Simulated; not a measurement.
This input is the reference run, RbBr in the rock salt structure (space group Fm-3m, No. 225), computed with PBE (PAW, no spin-orbit coupling):

Input:
```yaml
crystal:
  lattice:
    - [0, 3.5088574461, 3.5088574461]
    - [3.5088574461, 0, 3.5088574461]
    - [3.5088574461, 3.5088574461, 0]
  atoms:
    - { symbol: Rb, position: [0, 0, 0] }
    - { symbol: Br, position: [0.5, 0.5, 0.5] }
basis: { ecutwfc: 420, ecutrho_ratio: 4, xc_grid: 2, fft_grid_basis: typed }
kpoints: { mp_grid: { grid: [8, 8, 8] } }
hamiltonian:
  xc: pbe
  dispersion: none
  pseudopotentials: { kind: paw }
scf: { occupations: { method: fermi_dirac, width: 0.05 }, convergence: { dr2_threshold: 0.0000000002 } }
output: { forces: true, stress: true }
checkpoint: { write: state.ck, write_every: 1000 }
```

Write the input for this change: biaxial strain +1.50 %, plane normal [001], relaxed out of plane (Cartesian); in-plane vectors clamped, the third vector and the atoms free.


Input:
```yaml
crystal:
  lattice:
    - [5.0367078955, 0, 0]
    - [0, 5.0367078955, 0]
    - [2.5183539478, -2.5183539478, 3.4825410153]
  atoms:
    - { symbol: Rb, position: [0, 0, 0] }
    - { symbol: Br, position: [0.5, 0.5, 1] }
basis: { ecutwfc: 420, ecutrho_ratio: 4, xc_grid: 2, fft_grid_basis: typed }
kpoints: { mp_grid: { grid: [8, 8, 8] } }
hamiltonian:
  xc: pbe
  dispersion: none
  pseudopotentials: { kind: paw }
scf: { occupations: { method: fermi_dirac, width: 0.05 } }
relax: { f_tol: 0.005, max_steps: 50, cell: { stress_tol: 0.01, fix: [a, b, gamma] } }
output: { forces: true, stress: true }
checkpoint: { write: state.ck, write_every: 1000 }
```
This is the input that was run; other choices of cell and start would serve too.

Stability against distortions was not tested.
